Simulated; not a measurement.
# YN: response to strain

Base system: YN in the rock salt structure (space group Fm-3m, No. 225; a = 4.896 Å). Axes: x, y, z lie along the cube axes.

Strains are applied to the cell and any free atomic positions relax; under stress the whole cell relaxes.

Method: r2SCAN (PAW; 500 eV plane waves; no SOC).

Notes on the quantities. energy relative to the base: free energy F.

```json
[
 {"case": "base", "electron mass": "1.3 mₑ along k, 0.15 mₑ across (at X)", "energy relative to the base": "0 meV/atom", "shortest interatomic distance": "2.448 Å"},
 {"case": "isotropic strain −2.24 %", "electron mass": "1.2 mₑ along k, 0.12 mₑ across (at X)", "energy relative to the base": "+38 meV/atom", "shortest interatomic distance": "2.393 Å"},
 {"case": "isotropic strain −0.54 %", "electron mass": "1.3 mₑ along k, 0.14 mₑ across (off the special points)", "energy relative to the base": "+2.1 meV/atom", "shortest interatomic distance": "2.435 Å"},
 {"case": "isotropic strain +2.04 %", "electron mass": "1.3 mₑ along k, 0.17 mₑ across (off the special points)", "energy relative to the base": "…", "shortest interatomic distance": "2.498 Å"},
 {"case": "uniaxial strain ε_xx = +1.57 %", "electron mass": "1.3 mₑ along k, 0.15 mₑ across (at X)", "energy relative to the base": "+3.5 meV/atom", "shortest interatomic distance": "2.448 Å"},
 {"case": "uniaxial strain ε_yy = −3.72 %", "electron mass": "1.2 mₑ along k, 0.14 mₑ across (at X)", "energy relative to the base": "+25 meV/atom", "shortest interatomic distance": "2.357 Å"},
 {"case": "uniaxial strain ε_yy = +2.49 %", "electron mass": "1.3 mₑ along k, 0.16 mₑ across (at X)", "energy relative to the base": "+8.6 meV/atom", "shortest interatomic distance": "2.448 Å"},
 {"case": "uniaxial strain ε_zz = +4.80 %", "electron mass": "1.3 mₑ along x, 0.16 mₑ along y, 0.17 mₑ along z (at X)", "energy relative to the base": "+29 meV/atom", "shortest interatomic distance": "2.448 Å"},
 {"case": "uniaxial stress, 0.5 GPa tension along x", "electron mass": "1.3 mₑ along k, 0.15 mₑ across (at X)", "energy relative to the base": "0.0 meV/atom", "shortest interatomic distance": "2.447 Å"},
 {"case": "uniaxial stress, 8 GPa tension along x", "electron mass": "0.16 mₑ along x, 1.3 mₑ along y, 0.15 mₑ along z (at X)", "energy relative to the base": "+12 meV/atom", "shortest interatomic distance": "2.433 Å"}
]
```

Problem. What belongs in the blanks?

Solution. 
- isotropic strain +2.04 %, energy relative to the base: +27 meV/atom

The levels and masses belong to the bands next to the band gap. Effective masses come from finite differences of ±0.01 Å⁻¹. Along k means along the line from Γ to the band edge. Stability under load was not tested beyond the relaxation. Labels are those of the standard path for the cell's own space group.
